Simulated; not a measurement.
**WSi2, response to strain**

The parent structure is WSi2 (space group I4/mmm, No. 139; a = 3.2292 Å, c = 7.8702 Å; relaxed with 0.1 eV smearing). Axes: x, y, z lie along a, b, c of the conventional cell.

Strains are applied to the cell and any free atomic positions relax; under biaxial strain the out-of-plane vector relaxes too; under stress the whole cell relaxes.

Method: PBE (PAW, no spin-orbit coupling), earlier PAW set.

Notes on the quantities. pressure: mean of the normal stresses, compression positive.

| case | pressure | volume per atom | space group |
|---|---|---|---|
| base | 0.0 GPa | 13.68 Å³ | I4/mmm (No. 139) |
| biaxial strain −3.80 %, plane normal [001], relaxed out of plane | 14.5 GPa | 12.87 Å³ | I4/mmm (No. 139) |
| biaxial strain +0.51 %, plane normal [001], relaxed out of plane | [?] | [?] | I4/mmm (No. 139) |
| biaxial strain +4.36 %, plane normal [001], relaxed out of plane | -12.0 GPa | 14.70 Å³ | I4/mmm (No. 139) |
| isotropic strain −5.62 % | 55.4 GPa | 11.50 Å³ | I4/mmm (No. 139) |
| isotropic strain +1.31 % | -7.8 GPa | 14.22 Å³ | I4/mmm (No. 139) |
| isotropic strain +2.24 % | -12.5 GPa | 14.62 Å³ | I4/mmm (No. 139) |
| uniaxial strain ε_xx = +2.78 % | -5.3 GPa | 14.06 Å³ | Immm (No. 71) |
| uniaxial stress, 0.5 GPa tension along z | – | 13.69 Å³ | I4/mmm (No. 139) |
| tensor shear ε_xy = −1.07 % | 0.1 GPa | 13.68 Å³ | Fmmm (No. 69) |

Question: Complete the table.

Answer: 
- biaxial strain +0.51 %, plane normal [001], relaxed out of plane, pressure: -1.7 GPa
- biaxial strain +0.51 %, plane normal [001], relaxed out of plane, volume per atom: 13.79 Å³

Stability under load was not tested beyond the relaxation. The final runs are not spin-polarised.
